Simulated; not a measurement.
# How far PBE and r2SCAN part for PbSe, Pb → C

Consider PbSe in the rock salt structure (space group Fm-3m, No. 225; a = 6.218 Å).

(Cell as relaxed with PBE.)

Levels (PAW, earlier PAW set): PBE (420 eV, without spin-orbit coupling); r2SCAN (500 eV, no spin-orbit coupling).

Each level relaxes its own structure.

```json
[
 {"base": "volume per atom", "PBE": "30.05 Å³", "r2SCAN": "29.47 Å³"},
 {"base": "lattice parameter a", "PBE": "11.750 bohr", "r2SCAN": "11.674 bohr"},
 {"base": "band gap", "PBE": "0.44 eV", "r2SCAN": "0.67 eV"}
]
```

One thing is altered: full substitution Pb → C, then cell and atoms are relaxed.

| quantity | PBE | r2SCAN |
|---|---|---|
| band gap | zero | … |
| shortest interatomic distance | 4.346 bohr | … |

Given the PBE results, estimate those of r2SCAN.


- band gap, r2SCAN: zero
- shortest interatomic distance, r2SCAN: 4.334 bohr

PBE's shortest interatomic distance lies 0.012 bohr above r2SCAN's (0.3 %); the two agree on the band gap. Neither level is exact; r2SCAN is the comparison here, not a measurement.

With Pb present, leaving out spin-orbit coupling can change the band edges. No phonon test of stability was made. As relaxed here, SeC is a hypothetical phase, not in the database extracts checked. All final runs are without spin polarisation.
